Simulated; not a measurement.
Start from BAs in the zinc blende structure (space group F-43m, No. 216; a = 4.8093 Å). Axes: x, y, z lie along the cube axes.

The values are results of PBE (PAW, no spin-orbit coupling), not measurements.

For the base:

```
Quantity                            Result
---------------------  -------------------
Smallest direct gap                3.26 eV
Valence-band top at Γ  0.00, 0.00, 0.00 eV
Band gap                           1.21 eV
```

Modification: a free-standing slab of 5 layers (10 atoms, 2 a layer) is cut normal to [110], with 15 Å of vacuum and the in-plane cell held at bulk.

**Question.** How does this affect the smallest direct gap?

**Answer.** The smallest direct gap drops by 1.95 eV (3.26 eV → 1.31 eV).

**Question.** Estimate the effect on the change of the spacing d12 from its bulk value of 1.700 Å.

**Answer.** The change of the spacing d12 from its bulk value of 1.700 Å is -6.7 %.

**Question.** Predict the new valence-band top at Γ.

**Answer.** The valence-band top at Γ (three highest levels, from the VBM) changes from 0.00, 0.00, 0.00 eV to 0.00, -0.25, -0.51 eV.

**Question.** What does the calculation give for the band gap after the change?

**Answer.** The band gap falls by 0.745 eV, from 1.21 eV to 0.46 eV.

No phonon test of stability was made.
